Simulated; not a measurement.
## (Li,Na)NbO3: Li3NaNb4O12

A 20-atom cell of (Li,Na)NbO3 started in the LiNbO3 type structure, site fractions Li 0.750, Na 0.250, short-range order -0.33 in the first shell of the mixed sites (0 is random, a negative value favours unlike neighbours), space group P1 at the end.

Levels used, each named beside its values: PBE (plane waves to 420 eV, PAW); HSE06 (plane waves to 420 eV, PAW). Geometries and values that name no level are of the first. No spin–orbit coupling; the runs are not spin-polarised; PBE gaps are too small against experiment. Its k-point mesh 4×4×3, Fermi–Dirac width 0.01 eV. HSE06 ran on meshes of its own (3×3×2); its edges and gaps are taken over the mesh and over extra points off it, mostly where PBE has its edges.

| Property | Value |
|---|---|
| volume per atom | 11.38 Å³ |
| Nb–O bonds | 2.023 Å on average, from 1.871 to 2.206 (24) |
| Li–Nb bonds | 3.261 Å on average, from 3.023 to 3.502 (21) |
| Li–O bonds | 2.212 Å on average, from 2.133 to 2.320 (18) |
| Na–Nb bonds | 3.352 Å on average, from 3.206 to 3.696 (8) |
| PBE gap over the mesh and listed points off it | 3.38 eV |
| HSE06 gap (3×3×2 mesh) | 4.79 eV |

```
Li3NaNb4O12
1.0
    2.64816    -4.58730     0.00283
    2.64886     1.52661     4.66964
   -5.30972    -3.06884     4.68152
Li Na Nb O
3 1 4 12
Direct
  0.99799   0.43200   0.71624
  0.50239   0.93643   0.21642
  0.99430   0.43598   0.21763
  0.50180   0.97073   0.73322
  0.99831   0.99596   0.00586
  0.50265   0.50917   0.49577
  0.00097   0.00400   0.49745
  0.49816   0.49438   0.00037
  0.71678   0.25230   0.56917
  0.19764   0.72679   0.07864
  0.19745   0.34373   0.46630
  0.68945   0.83524   0.98296
  0.08594   0.04521   0.76900
  0.61391   0.54327   0.26508
  0.80452   0.73763   0.57498
  0.30307   0.22369   0.07991
  0.31293   0.84900   0.46131
  0.80986   0.34230   0.96628
  0.88456   0.05108   0.26638
  0.38731   0.53433   0.76866
```
